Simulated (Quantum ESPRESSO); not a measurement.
## Worked example: self-consistent single point of ZrTiO4 (P1, 24 atoms in the cell) in Quantum ESPRESSO

Method: PBEsol, GBRV 1.5 ultrasoft (PBESOL) pseudopotentials (plane waves; Quantum ESPRESSO).

Input as run:

```fortran
&CONTROL
  calculation = 'scf',
  prefix = 'run',
  outdir = './tmp/',
  pseudo_dir = './',
  verbosity = 'high',
  tprnfor = .true.,
  tstress = .true.,
/
&SYSTEM
  ibrav = 0,
  nat = 24,
  ntyp = 3,
  ecutwfc = 50,
  ecutrho = 400,
  occupations = 'smearing',
  smearing = 'fd',
  degauss = 0.0036749,
/
&ELECTRONS
  conv_thr = 1e-10,
/
ATOMIC_SPECIES
Zr    91.2240  zr_pbesol_v1.uspp.F.UPF
Ti    47.8670  ti_pbesol_v1.4.uspp.F.UPF
O     15.9990  o_pbesol_v1.2.uspp.F.UPF
CELL_PARAMETERS {bohr}
   9.1708786773     0.0000000000     0.0000000000
  -0.0175234304    10.7042251316     0.0000000000
  -0.5810454299    -0.1131114469    19.2485688917
ATOMIC_POSITIONS {crystal}
Zr    0.0040800000    0.6995900000    0.8736300000
Zr    0.9920000000    0.2999800000    0.1179600000
Zr    0.9983600000    0.6943100000    0.3767200000
Zr    0.4915700000    0.1875000000    0.3828200000
Ti    0.9994800000    0.3084900000    0.6304000000
Ti    0.4999700000    0.1785100000    0.8696100000
Ti    0.5012600000    0.8230400000    0.1236900000
Ti    0.5031600000    0.8096100000    0.6270900000
O     0.2347600000    0.6159400000    0.0442800000
O     0.2493900000    0.6062800000    0.5458400000
O     0.2106900000    0.3993900000    0.2888700000
O     0.2323600000    0.3777600000    0.7893400000
O     0.3072600000    0.8891000000    0.7838000000
O     0.2690500000    0.8993700000    0.2743200000
O     0.2446200000    0.1027800000    0.5446100000
O     0.2854300000    0.1068500000    0.0236100000
O     0.7010300000    0.8851100000    0.4712600000
O     0.7288200000    0.9045800000    0.9720300000
O     0.7439600000    0.1156900000    0.7145400000
O     0.7248500000    0.0944500000    0.2190500000
O     0.7458000000    0.6081900000    0.2061000000
O     0.7964600000    0.3877100000    0.4699800000
O     0.7604600000    0.3920800000    0.9483600000
O     0.7751700000    0.6136800000    0.7021000000
K_POINTS {automatic}
3 3 2  0 0 0
```

Output (repeated stretches shortened):

```
     G-vector sticks info
     --------------------
     sticks:   dense  smooth     PW     G-vecs:    dense   smooth      PW
     Sum        3121    1561    427               255193    90279   13003

     bravais-lattice index     =            0
     lattice parameter (alat)  =       9.1709  a.u.
     unit-cell volume          =    1889.5771 (a.u.)^3
     number of atoms/cell      =           24
     number of atomic types    =            3
     number of electrons       =       192.00
     number of Kohn-Sham states=          115
     kinetic-energy cutoff     =      50.0000  Ry
     charge density cutoff     =     400.0000  Ry
     scf convergence threshold =      1.0E-10
     mixing beta               =       0.7000
     number of iterations used =            8  plain     mixing
     Exchange-correlation= SLA  PW   PSX  PSC
                           (   1   4  10   8   0   0   0)

     crystal axes: (cart. coord. in units of alat)
               a(1) = (   1.000000   0.000000   0.000000 )
               a(2) = (  -0.001911   1.167197   0.000000 )
               a(3) = (  -0.063358  -0.012334   2.098879 )

     reciprocal axes: (cart. coord. in units 2 pi/alat)
               b(1) = (  1.000000  0.001637  0.030196 )
               b(2) = ( -0.000000  0.856753  0.005035 )
               b(3) = (  0.000000 -0.000000  0.476445 )

     ./zr_pbesol_v1.uspp.F.UPF
     Pseudo is Ultrasoft + core correction, Zval = 12.0
     Using radial grid of  887 points,  6 beta functions with:
     Q(r) pseudized with  6 coefficients,  rinner =    1.200   1.200   1.200
                                                       1.200   1.200

     ./ti_pbesol_v1.4.uspp.F.UPF
     Pseudo is Ultrasoft + core correction, Zval = 12.0
     Using radial grid of  851 points,  6 beta functions with:
     Q(r) pseudized with  6 coefficients,  rinner =    1.000   1.000   1.000
   [... lines left out ...]
        24        O      tau(  24) = (  0.7751700  0.6136800  0.7021000  )

     number of k points=    10  Fermi-Dirac smearing, width (Ry)=  0.0037
                       cart. coord. in units 2pi/alat
        k(    1) = (   0.0000000   0.0000000   0.0000000), wk =   0.1111111
        k(    2) = (   0.0000000   0.0000000  -0.2382224), wk =   0.1111111
        k(    3) = (   0.0000000   0.2855844   0.0016782), wk =   0.2222222
        k(    4) = (   0.0000000   0.2855844  -0.2365442), wk =   0.2222222
        k(    5) = (   0.3333333   0.0005457   0.0100653), wk =   0.2222222
        k(    6) = (   0.3333333   0.0005457  -0.2281570), wk =   0.2222222
        k(    7) = (   0.3333333   0.2861301   0.0117435), wk =   0.2222222
        k(    8) = (   0.3333333   0.2861301  -0.2264788), wk =   0.2222222
        k(    9) = (   0.3333333  -0.2850387   0.0083872), wk =   0.2222222
        k(   10) = (   0.3333333  -0.2850387  -0.2298352), wk =   0.2222222

     Dense  grid:   255193 G-vectors     FFT dimensions: (  60,  72, 125)

     Smooth grid:    90279 G-vectors     FFT dimensions: (  45,  50,  90)

     Initial potential from superposition of free atoms

     starting charge     187.9919, renormalised to     192.0000

     negative rho (up, down):  2.540E-01 0.000E+00
     Self-consistent Calculation

     iteration #  1     ecut=    50.00 Ry     beta= 0.70
     Davidson diagonalization with overlap

---- Real-time Memory Report at c_bands before calling an iterative solver
           849 MiB given to the printing process from OS
           382 MiB allocation reported by mallinfo(arena+hblkhd)
------------------
     ethr =  1.00E-02,  avg # of iterations =  2.0

     negative rho (up, down):  2.539E-01 0.000E+00

     total energy              =   -1371.01091867 Ry
     estimated scf accuracy    <      26.95292428 Ry

     iteration #  2     ecut=    50.00 Ry     beta= 0.70
     Davidson diagonalization with overlap

---- Real-time Memory Report at c_bands before calling an iterative solver
          1145 MiB given to the printing process from OS
           460 MiB allocation reported by mallinfo(arena+hblkhd)
------------------
     ethr =  1.00E-02,  avg # of iterations =  7.9

     negative rho (up, down):  2.499E-01 0.000E+00

     total energy              =   -1301.61123843 Ry
   [... lines left out ...]
     estimated scf accuracy    <      32.81561911 Ry

   [... 21 blocks of this kind left out ...]

     iteration # 25     ecut=    50.00 Ry     beta= 0.70
     Davidson diagonalization with overlap

---- Real-time Memory Report at c_bands before calling an iterative solver
          1181 MiB given to the printing process from OS
           482 MiB allocation reported by mallinfo(arena+hblkhd)
------------------
     ethr =  3.09E-13,  avg # of iterations =  2.0

     negative rho (up, down):  2.644E-01 0.000E+00

     total energy              =   -1392.17965675 Ry
     estimated scf accuracy    <          2.4E-10 Ry

     iteration # 26     ecut=    50.00 Ry     beta= 0.70
     Davidson diagonalization with overlap

---- Real-time Memory Report at c_bands before calling an iterative solver
          1181 MiB given to the printing process from OS
           482 MiB allocation reported by mallinfo(arena+hblkhd)
------------------
     ethr =  1.27E-13,  avg # of iterations =  2.0

     negative rho (up, down):  2.644E-01 0.000E+00
     End of self-consistent calculation

          k = 0.0000 0.0000 0.0000 ( 11265 PWs)   bands (ev):

   -47.4236 -47.3855 -47.3571 -47.2173 -38.8392 -38.7915 -38.7464 -38.6215
   -23.8400 -23.8195 -23.7794 -23.7637 -23.7537 -23.7390 -23.7172 -23.7064
   -23.6868 -23.6385 -23.5961 -23.5723 -17.2468 -17.1454 -17.1225 -17.0661
   -17.0119 -16.9962 -16.9434 -16.9065 -16.8729 -16.7996 -16.7798 -16.7648
    -8.4764  -7.7966  -7.6988  -7.5719  -7.4651  -7.3359  -7.2376  -7.1911
    -7.1153  -7.0542  -7.0103  -6.9232  -6.8152  -6.7762  -6.6752  -6.6043
     4.0378   4.1506   4.1960   4.3333   4.5789   4.6410   4.8399   4.9025
     4.9320   5.0236   5.0845   5.1344   5.3171   5.3571   5.5161   5.5817
     5.7170   5.8164   5.9423   6.1079   6.2199   6.3459   6.4660   6.5293
     6.5542   6.6071   6.7421   6.8003   6.8689   6.9780   7.0925   7.1458
     7.2534   7.3441   7.4472   7.4857   7.8171   7.8742   7.9352   8.1282
     8.2230   8.2988   8.3298   8.3944   8.4730   8.5312   8.6198   8.6876
    11.6077  11.7226  11.7887  11.9130  12.0078  12.1047  12.1795  12.1974
    12.2792  12.3610  12.5377  12.8812  13.0777  13.3175  13.4173  13.5997
    13.7263  13.7567  13.8132

     occupation numbers
     1.0000   1.0000   1.0000   1.0000   1.0000   1.0000   1.0000   1.0000
     1.0000   1.0000   1.0000   1.0000   1.0000   1.0000   1.0000   1.0000
     1.0000   1.0000   1.0000   1.0000   1.0000   1.0000   1.0000   1.0000
     1.0000   1.0000   1.0000   1.0000   1.0000   1.0000   1.0000   1.0000
     1.0000   1.0000   1.0000   1.0000   1.0000   1.0000   1.0000   1.0000
     1.0000   1.0000   1.0000   1.0000   1.0000   1.0000   1.0000   1.0000
     1.0000   1.0000   1.0000   1.0000   1.0000   1.0000   1.0000   1.0000
     1.0000   1.0000   1.0000   1.0000   1.0000   1.0000   1.0000   1.0000
     1.0000   1.0000   1.0000   1.0000   1.0000   1.0000   1.0000   1.0000
     1.0000   1.0000   1.0000   1.0000   1.0000   1.0000   1.0000   1.0000
     1.0000   1.0000   1.0000   1.0000   1.0000   1.0000   1.0000   1.0000
     1.0000   1.0000   1.0000   1.0000   1.0000   1.0000   1.0000   1.0000
   [... lines left out ...]
     the Fermi energy is    10.0583 ev
!    total energy              =   -1392.17965675 Ry
   [... lines left out ...]
     atom   13 type  3   force =    -0.00173621   -0.00613957    0.00274540
     atom   14 type  3   force =    -0.00126401   -0.00294008    0.00786838
     atom   15 type  3   force =     0.00515754    0.00595258   -0.00393022
     atom   16 type  3   force =    -0.00368052    0.00709698    0.00202142
     atom   17 type  3   force =     0.00014970   -0.00045056   -0.00586738
     atom   18 type  3   force =     0.00483730   -0.00636151   -0.00284820
     atom   19 type  3   force =    -0.00006454    0.00417308   -0.00027274
     atom   20 type  3   force =    -0.00301924    0.01051523    0.00025117
     atom   21 type  3   force =     0.00658500    0.00420719    0.00353529
     atom   22 type  3   force =    -0.00275264   -0.00317112   -0.00326922
     atom   23 type  3   force =     0.00801730   -0.00207492    0.00497675
     atom   24 type  3   force =     0.00499621    0.00629402    0.00722843

     Total force =     0.035022     Total SCF correction =     0.000017

     negative rho (up, down):  2.644E-01 0.000E+00
          total   stress  (Ry/bohr**3)                   (kbar)     P=      -93.98
  -0.00063684  -0.00000010   0.00001134          -93.68       -0.02        1.67
  -0.00000010  -0.00060465  -0.00000210           -0.02      -88.95       -0.31
   0.00001134  -0.00000210  -0.00067511            1.67       -0.31      -99.31

   JOB DONE.
```

The run converged in 26 iterations.

The starting cell comes from a database of computed structures (which also holds hypothetical and non-ambient phases and stackings), without a prior relaxation at this level. With a pressure of about -9 GPa the cell is away from its equilibrium volume at this level.

Cost on one core of a shared machine: roughly 20 min.
